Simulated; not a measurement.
Worked calculations on one periodic cell of amorphous alumina (Al₄₀O₆₀): Al40O60, 100 atoms, volume 1084.4 Å³, made by a melt-quench on the CHGNet potential and relaxed with DFT. O atoms were pushed apart under 1.9 Å during the dynamics, to hinder bonds among them. It is a model cell: composition and starting density were chosen by hand, and all elements were melted together. Computed with PBE, scalar-relativistic without spin-orbit coupling (plane waves to 420 eV, PAW). Sampling: a 2×2×2 Γ-centred mesh; Fermi-Dirac width 0.02 eV; no spin polarisation. Its volume was relaxed, its shape was free, and it stands at a mean pressure of 0.0 GPa with stress components up to 0.1 GPa; the relaxation ran on the zone centre alone. Its density went from a set 3.05 to 3.12 g/cm³. The cell is small and was quenched far faster than a real film, so it is one sample of the glass.

Total energies at the same level (extrapolated to zero smearing): the glass cell -55679.950 eV at 0.0 GPa; corundum, relaxed, -5569.6090 eV for 10 atoms.

How much energy would crystallisation to that phase release at 0 K?

Per atom: -55679.950/100 − (-5569.6090/10) = -556.7995 − (-556.9609) = +0.1614 eV. A formula unit has 5 atoms, so this is 5 × 0.1614 = 0.807 eV, or 78 kJ/mol (1 eV = 96.485 kJ/mol). Read it as an upper bound for a slowly cooled glass; no measured value is set beside it.

Count formal charges (Al +3, O -2). What does the count lead one to expect at the Fermi level, and what does the calculation give?

40 × (+3) + 60 × (-2) = 0. The charges balance, so the anion-derived valence states can be full and a gap can open. On this mesh the highest filled and lowest empty level lie 3.23 eV apart, the PBE gap of this cell.
